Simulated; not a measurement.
```yaml
crystal:
  lattice:
    - [22.50000, 0.00000, 0.00000]
    - [0.00000, 21.00000, 0.00000]
    - [0.00000, 0.00000, 3.06289]
  atoms:
    - { symbol: Li, position: [0.25805, 0.50000, 0.57242] }
    - { symbol: Li, position: [0.31726, 0.38691, 0.00047] }
    - { symbol: Li, position: [0.31726, 0.61309, 0.00047] }
    - { symbol: Li, position: [0.37903, 0.27539, 0.42839] }
    - { symbol: Li, position: [0.37650, 0.50000, 0.32243] }
    - { symbol: Li, position: [0.37903, 0.72461, 0.42839] }
    - { symbol: Li, position: [0.43826, 0.38533, 0.67827] }
    - { symbol: Li, position: [0.43826, 0.61467, 0.67827] }
    - { symbol: Li, position: [0.50000, 0.27376, 0.00000] }
    - { symbol: Li, position: [0.50000, 0.50000, 0.00000] }
    - { symbol: Li, position: [0.50000, 0.72624, 0.00000] }
    - { symbol: Li, position: [0.56174, 0.38533, 0.32173] }
    - { symbol: Li, position: [0.56174, 0.61467, 0.32173] }
    - { symbol: Li, position: [0.62097, 0.27539, 0.57161] }
    - { symbol: Li, position: [0.62350, 0.50000, 0.67757] }
    - { symbol: Li, position: [0.62097, 0.72461, 0.57161] }
    - { symbol: Li, position: [0.68274, 0.38691, 0.99953] }
    - { symbol: Li, position: [0.68274, 0.61309, 0.99953] }
    - { symbol: Li, position: [0.74195, 0.50000, 0.42758] }
```

Calculation: PBE (plane waves to 420 eV, PAW). Mesh 1×1×22. No spin polarisation. Isolated but for its images some 11 Å away. A model structure. Symmetry and one short period hold its shape; lower forms weren't sought. Buckling under compression is shut out by symmetry and the short period.

Say what this body is, and give its properties.

Bare Li wire along [111], 19 atoms a period. An idealised model, cut from the bulk lattice.
```
Item                                                            Value
-----------------------------------------------  --------------------
largest distance between nuclei across the axis               10.89 Å
energy over the bulk Li                                 +207 meV/atom
PBE gap                                          none (under 0.01 eV)
work function (PBE)                                           2.96 eV
axial stiffness dF/dε                                           36 nN
```
